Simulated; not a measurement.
**Portlandite, Ca(OH)2 (brucite-type structure): properties by level of theory**

```json
[
 {"level (code)": "LDA", "equilibrium lattice constant a (Å)": "3.498", "c axis length (Å)": "4.617"},
 {"level (code)": "PBE", "equilibrium lattice constant a (Å)": "…", "c axis length (Å)": "…"},
 {"level (code)": "PBEsol", "equilibrium lattice constant a (Å)": "3.561", "c axis length (Å)": "4.766"},
 {"level (code)": "PBE-D4", "equilibrium lattice constant a (Å)": "3.594", "c axis length (Å)": "4.832"},
 {"level (code)": "rVV10", "equilibrium lattice constant a (Å)": "3.599", "c axis length (Å)": "4.802"}
]
```

**Question.** What belongs in the gaps?

**Answer.** 
- PBE, equilibrium lattice constant a (Å): 3.623
- PBE, c axis length (Å): 5.004

The program's density-functional and Hartree–Fock values are scalar-relativistic unless marked +SOC, with PAW data made under PBE.

Computed values are for the static lattice.

The starting structure was made by putting Ca, O and H into the brucite (Mg(OH)2) prototype, which is also the structure type of portlandite.
